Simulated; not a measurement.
Response to strain in ZrC

Take ZrC in the rock salt structure (space group Fm-3m, No. 225; a = 4.709 Å; relaxed with 0.1 eV smearing) as the base. Axes: x, y, z lie along the cube axes.

Strains are applied to the cell and any free atomic positions relax; under biaxial strain the out-of-plane vector relaxes too.

Method: PBE, PAW, 420 eV (no spin-orbit coupling).

Candidates:
(a) biaxial strain +2.08 %, plane normal [111], relaxed out of plane
(b) biaxial strain +1.67 %, plane normal [111], relaxed out of plane
(c) biaxial strain +0.42 %, plane normal [111], relaxed out of plane

Question: Order them by out-of-plane strain, highest first.

Answer: (c) biaxial strain +0.42 %, plane normal [111], relaxed out of plane (-0.24 %), (b) biaxial strain +1.67 %, plane normal [111], relaxed out of plane (-0.94 %), (a) biaxial strain +2.08 %, plane normal [111], relaxed out of plane (-1.17 %)

Whether these cells are dynamically stable was not tested. All final runs are without spin polarisation.
